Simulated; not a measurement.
System: Ag-vacancy pair (Ag on one host Cu site, one Cu site vacant) in fcc Cu (neutral cell). Calculation: PBE, PAW (plane waves to 420 eV).

Cell of 32 host sites held at the relaxed PBE lattice; a 3×3×3 k-point mesh shifted by half a step; Fermi-Dirac width 0.10 eV, spin-restricted; finite-size errors left in. Energies are static. Forms of the defect that were not tried may lie lower.

Barriers: single points on a 5×5×5 k-point mesh shifted by half a step at the bands' geometries.

The step: the Ag atom itself jumps into the vacancy (Ag-vacancy distance between ideal sites 2.57 Å throughout). Atoms about the jump, Cartesian Å from the middle of the jump, before and after:

| atom | x0 | y0 | z0 | x1 | y1 | z1 |
|---|---|---|---|---|---|---|
| Ag1 | 0.00 | -0.81 | -0.81 | 0.00 | 0.81 | 0.81 |
| Cu2 | 1.88 | 0.96 | -0.91 | 1.88 | 0.91 | -0.96 |
| Cu3 | 1.88 | -0.90 | 0.96 | 1.88 | -0.96 | 0.90 |
| Cu4 | -1.88 | 0.96 | -0.91 | -1.88 | 0.91 | -0.96 |
| Cu5 | -1.88 | -0.90 | 0.96 | -1.88 | -0.96 | 0.90 |
| Cu6 | 0.00 | 0.95 | -2.76 | 0.00 | 0.89 | -2.70 |
| Cu7 | 0.00 | 2.70 | -0.89 | 0.00 | 2.76 | -0.95 |
| Cu8 | 0.00 | -0.88 | 2.69 | 0.00 | -0.95 | 2.76 |
| Cu9 | 0.00 | -2.76 | 0.95 | 0.00 | -2.69 | 0.88 |

### Question
Give the saddle-point geometry and the barrier.

### Answer

```csv
atom,x,y,z
Ag1,0.00,0.00,-0.01
Cu2,2.04,0.99,-1.00
Cu3,2.04,-0.99,0.98
Cu4,-2.04,0.99,-1.00
Cu5,-2.04,-0.99,0.98
Cu6,0.00,0.90,-2.70
Cu7,0.00,2.68,-0.91
Cu8,0.00,-0.90,2.68
Cu9,0.00,-2.69,0.89
```
It lies 0.60 eV above the start and 0.60 eV above the end. The saddle point's order was not checked, and it lies on a symmetry element of the cell, where a band can be held.
